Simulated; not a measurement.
BeO, response to strain

The parent structure is BeO in the wurtzite structure (space group P6_3mc, No. 186; a = 2.7118 Å, c = 4.4046 Å). Axes: x lies along a and z along c of the hexagonal cell.

Strains are applied to the cell and any free atomic positions relax; under biaxial strain the out-of-plane vector relaxes too.

The values are results of DFT with PBE, PAW potentials and a 420 eV plane-wave cutoff, no spin-orbit coupling, not measurements.

Notes on the quantities. pressure: mean of the normal stresses, compression positive.

```json
[
 {"variant": "base", "electron mass": "0.53 mₑ along c, 0.60 mₑ across (at Γ)", "band gap": "7.45 eV", "shortest interatomic distance": "165.6 pm", "pressure": "0.00 GPa"},
 {"variant": "biaxial strain −4.28 %, plane normal [001], relaxed out of plane", "electron mass": "0.45 mₑ out of plane, 0.77 mₑ in plane (at Γ)", "band gap": "7.89 eV", "shortest interatomic distance": "160.5 pm", "pressure": "17.78 GPa"},
 {"variant": "biaxial strain −4.22 %, plane normal [001], relaxed out of plane", "electron mass": "0.45 mₑ out of plane, 0.77 mₑ in plane (at Γ)", "band gap": "7.89 eV", "shortest interatomic distance": "160.6 pm", "pressure": "17.48 GPa"},
 {"variant": "biaxial strain −0.14 %, plane normal [001], relaxed out of plane", "electron mass": "…", "band gap": "…", "shortest interatomic distance": "165.4 pm", "pressure": "…"},
 {"variant": "biaxial strain +0.56 %, plane normal [001], relaxed out of plane", "electron mass": "0.54 mₑ out of plane, 0.59 mₑ in plane (at Γ)", "band gap": "7.34 eV", "shortest interatomic distance": "166.3 pm", "pressure": "-1.87 GPa"},
 {"variant": "biaxial strain +4.72 %, plane normal [001], relaxed out of plane", "electron mass": "0.60 mₑ out of plane, 0.50 mₑ in plane (at Γ)", "band gap": "6.52 eV", "shortest interatomic distance": "165.5 pm", "pressure": "-12.99 GPa"},
 {"variant": "isotropic strain −1.29 %", "electron mass": "0.55 mₑ along c, 0.64 mₑ across (at Γ)", "band gap": "7.86 eV", "shortest interatomic distance": "163.4 pm", "pressure": "8.76 GPa"},
 {"variant": "uniaxial strain ε_yy = −1.43 %", "electron mass": "0.53 mₑ along z, 0.62 mₑ across (at Γ)", "band gap": "7.57 eV", "shortest interatomic distance": "164.1 pm", "pressure": "3.10 GPa"},
 {"variant": "tensor shear ε_yz = −2.55 %", "electron mass": "–", "band gap": "7.30 eV", "shortest interatomic distance": "164.1 pm", "pressure": "0.15 GPa"},
 {"variant": "tensor shear ε_xz = −1.34 %", "electron mass": "0.53 mₑ along z, 0.60 mₑ across (at Γ)", "band gap": "7.38 eV", "shortest interatomic distance": "164.8 pm", "pressure": "0.04 GPa"}
]
```

Question: Some entries are withheld; estimate them.

Answer: 
- biaxial strain −0.14 %, plane normal [001], relaxed out of plane, electron mass: 0.53 mₑ out of plane, 0.61 mₑ in plane (at Γ)
- biaxial strain −0.14 %, plane normal [001], relaxed out of plane, band gap: 7.48 eV
- biaxial strain −0.14 %, plane normal [001], relaxed out of plane, pressure: 0.48 GPa

Masses are band curvatures over ±0.01 Å⁻¹ around the edge. Semilocal Kohn–Sham gaps tend to fall short of experiment. No phonon test of stability was made.
